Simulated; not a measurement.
Consider Li₂Se in the anti-fluorite structure (space group Fm-3m, No. 225; a = 6.0063 Å). Axes: x, y, z lie along the cube axes.

Method: PBE (PAW; 420 eV plane waves; scalar-relativistic without spin-orbit coupling).

Strains are applied to the cell and any free atomic positions relax; under biaxial strain the out-of-plane vector relaxes too.

One change was made to it. Results:

The energy rises by 1.9 meV/atom; the pressure (mean of the normal stresses, compression positive) goes from zero to -0.72 GPa.

**Question.** What was done to the base?
A. biaxial strain −3.00 %, plane normal [001], relaxed out of plane
B. biaxial strain −0.50 %, plane normal [001], relaxed out of plane
C. biaxial strain +3.00 %, plane normal [001], relaxed out of plane
D. biaxial strain +1.50 %, plane normal [001], relaxed out of plane

**Answer.** D, biaxial strain +1.50 %, plane normal [001], relaxed out of plane. For comparison, the energy relative to the base in the other runs: biaxial strain −3.00 %, plane normal [001], relaxed out of plane gives +8.0 meV/atom; biaxial strain −0.50 %, plane normal [001], relaxed out of plane gives +0.2 meV/atom; biaxial strain +3.00 %, plane normal [001], relaxed out of plane gives +7.3 meV/atom.

Stability against distortions was not tested.
